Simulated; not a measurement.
Cells marked so need not be the phases stable at ambient conditions, and some may be hypothetical.

No gap correction and no spin-orbit coupling; mid-gap values are interpolated between computed energies.

A. Li6TeO6 (R-3, not sure to be the ambient phase, 13 atoms a cell, 9.5 Å³ an atom), along the normal of (101)
B. Sr2H3NO6 (P-62m, not sure to be the ambient phase, 12 atoms a cell, 11.7 Å³ an atom, -4 GPa at this level), along the normal of (100)
C. K₂PdF₆ (P-3m1, not sure to be the ambient phase, 9 atoms a cell, 14.3 Å³ an atom), along the normal of (100)

Rank these by mid-gap decay constant of the slowest evanescent state (highest first), as r2SCAN gives it.

C (0.56 1/Å), B (0.45 1/Å), A (0.40 1/Å)
